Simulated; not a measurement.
A junction of GaAs and AlAs (wurtzite type) with the (0001) plane, the lattice of GaAs, an extra in-plane strain of -1 %, plain interfaces has a valence offset of -0.48 eV and a conduction offset of +0.75 eV (AlAs less GaAs; cell of 6/6 layers).

Plane-wave PAW runs of the program at 420 eV without spin–orbit coupling: superlattices relaxed at PBE give the line-up of the potential, and HSE06 the edges of the strained bulks, on coarser meshes and at the points of PBE's edges. Conduction edges are the lowest valleys, and lattices are PBE's, which mostly lie over measured ones. Materials are held in the type named, stable or not, and perovskites are cubic and untilted by symmetry.

The pair is picked from cases where an offset moves by 0.05 eV or more; larger jumps than 0.2 eV per 1 % of strain, or 0.6 eV, are left out as doubtful line-ups.

Question: How do they change on going to an extra in-plane strain of -2 %, all else kept?

Answer: The valence offset stays within 0.05 eV, at -0.49 eV, and the conduction offset moves by -0.14 eV to +0.61 eV.
